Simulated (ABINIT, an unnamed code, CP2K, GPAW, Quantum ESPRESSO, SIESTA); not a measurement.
**Code comparison for Tl (P6_3/mmc, 2 atoms in the cell)**

Self-consistent single point.

```
Tl
1.0
    1.71651    -2.97308     0.00000
    1.71651     2.97308     0.00000
    0.00000     0.00000     5.47694
Tl
2
Cartesian
  1.71651   0.99103   1.36924
  1.71651  -0.99103   4.10771
```

Shared settings, as the unnamed code writes them: kpoints.mp_grid.grid = 8 8 4; scf.occupations.method = gaussian; scf.occupations.width = 0.05 eV. Potentials and cutoffs stand in the table.

```
code                                                                                                                                      model  pressure (GPa)       cutoff
----------------  -----------------------------------------------------------------------------------------------------------------------------  --------------  -----------
CP2K                                                                 PBEsol, GPW, DZVP-MOLOPT-PBE-GTH basis, GTH-PBE potentials (POTENTIAL_UZH)            1.92  grid 500 Ry
SIESTA            GGA PBEsol, numerical atomic orbitals DZP, PseudoDojo PBEsol standard norm-conserving potentials (rewritten from UPF to PSML)            1.58  grid 400 Ry
Quantum ESPRESSO                                                                           PBEsol, SSSP 1.1.2 efficiency (PBE) pseudopotentials           -0.09        40 Ry
ABINIT                                                           PBEsol, norm-conserving pseudopotentials (PseudoDojo nc-sr-04 PBEsol standard)            1.49        31 Ha
GPAW                                                                                      PBEsol, GPAW PAW datasets PBEsol (made by gpaw-setup)            1.14       600 eV
unnamed                                                                                                 PBEsol, default PAW files made with PBE            1.45      default
```

On the unnamed code's run: spin-orbit coupling is off.

The spread over the programs that give each value: pressure within 2.01 GPa.

CP2K and SIESTA use small atom-centred bases, whose incompleteness enters pressures, forces and empty levels differently from a plane-wave cutoff. The unnamed code's pressure is given at a fixed set of plane waves, as the other plane-wave codes print theirs; with its correction for the finite basis it is 1.49 GPa. In the pressure, Quantum ESPRESSO (by 1.39) lies more than 1 GPa from the median of the plane-wave programs.

The starting cell has typed, rounded lattice constants, without a prior relaxation at this level. Its lattice was rescaled by a random factor within 2.5 % of one.

Left out of this page: Elk and FLEUR (not drawn, or without a comparable value).

Keys are those of the unnamed code.
